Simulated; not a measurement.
Start from Li2S in the anti-fluorite structure (space group Fm-3m, No. 225).

```yaml
crystal:
  lattice:
    - [0.00000, 2.85283, 2.85283]
    - [2.85283, 0.00000, 2.85283]
    - [2.85283, 2.85283, 0.00000]
  atoms:
    - { symbol: Li, position: [0.25000, 0.25000, 0.25000] }
    - { symbol: Li, position: [0.75000, 0.75000, 0.75000] }
    - { symbol: S, position: [0.00000, 0.00000, 0.00000] }
```

Cartesian axes are those of the cell as printed.

Method: PBE/PAW, scalar-relativistic without spin-orbit coupling.

For the base:

The smallest direct gap is 4.25 eV and the band gap comes out as 3.39 eV.

Now apply this change: the cell is compressed by 3.00 % along z with no lateral relaxation, atoms relaxed at fixed cell.

What happens to the smallest direct gap?

The smallest direct gap increases by 0.09 eV (4.25 eV → 4.34 eV).

What does the calculation give for the band gap after the change?

The band gap shrinks by 0.17 eV (3.39 eV → 3.22 eV).

How does this affect the hole mass?

The hole mass comes out as 0.48 mₑ along z, 0.90 mₑ across (at Γ).

The cells carry an imposed strain or load. Masses are band curvatures over ±0.01 Å⁻¹ around the edge. Stability against distortions was not tested.
